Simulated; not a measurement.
# The (21-30) surface of hcp Hf in its 1x1 cell, outermost plane spacing 0.35 Å in the ideal cut

Computed with PBE (plane waves to 420 eV, PAW).

Set-up: 22 atoms, 10.8 Å thick at the start; mesh 8x5x1; 0.1 eV smearing; dipole correction on; all atoms relaxed; symmetry of the start imposed; no spin, no spin-orbit, no U.

| Quantity | Result |
|---|---|
| surface energy (mean of both faces) | 1.88 J/m² |
| surface energy before relaxation | 1.98 J/m² |
| work function of the top face | 3.40 eV |
| energy released by relaxation | 0.52 eV |
| cost | very roughly 40 core-minutes |
